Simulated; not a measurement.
## AgSbTe₂ (model structure, started from the alpha NaFeO2 type, R-3m, No. 166, 4 atoms in the cell): properties by level of theory

```
level (code)         equilibrium lattice constant a (Å)  lattice parameter c (Å)
-------------------  ----------------------------------  -----------------------
PBE                                      4.362                   20.870
PBEsol                                   4.281                   20.383
PBE-D3(BJ)                                   ?                   20.443
```

### Question
Some entries are withheld; supply them.

### Answer

- PBE-D3(BJ), equilibrium lattice constant a (Å): 4.293

The program's density-functional and Hartree–Fock values are scalar-relativistic unless marked +SOC, with PAW data made under PBE.

Static lattice: no zero-point or thermal effects.

A model structure was made by putting elements into a prototype or built by hand; it is no filed structure, need not be a known phase, and can be a saddle point held by its symmetry.
